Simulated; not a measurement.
# SiC under a change: uniaxial strain ε_yy = −2.50 %

Consider SiC (space group P6_3mc, No. 186; a = 3.078 Å, c = 10.076 Å). Axes: x lies along a and z along c of the hexagonal cell.

It is then changed as follows: the cell is compressed by 2.50 % along y with no lateral relaxation; the atoms relax in the strained cell.

Computed with DFT with r2SCAN, PAW potentials and a 500 eV plane-wave cutoff, no spin-orbit coupling. Settings: 12×12×4 k-points, 0.05 eV Fermi–Dirac smearing.

The shortest interatomic distance decreases by 0.027 Å to 1.856 Å and the energy increases by 11 meV/atom. The pressure (mean of the normal stresses, compression positive) goes from zero to 6.10 GPa and the band gap decreases by 0.30 eV to 2.30 eV. The gap character is indirect, Γ → Y and the smallest direct gap shrinks by 0.10 eV, from 3.78 eV to 3.68 eV. The electron mass amounts to 0.27 mₑ along x, 0.53 mₑ along y, 0.32 mₑ along z (at Y) and the hole mass amounts to 0.30 mₑ along y, 1.7 mₑ across (at Γ). The valence-band top at Γ (three highest levels, from the VBM) becomes 0.00, -0.23, -0.30 eV (base: 0.00, 0.00, -0.05 eV) and the stress (xx, yy, zz, yz, xz, xy; compression positive) comes out as (3.15, 13.80, 1.34, 0.00, 0.00, 0.00) GPa.

Masses are band curvatures over ±0.01 Å⁻¹ around the edge. Whether these cells are dynamically stable was not tested. k-point labels follow each cell's own Brillouin zone.
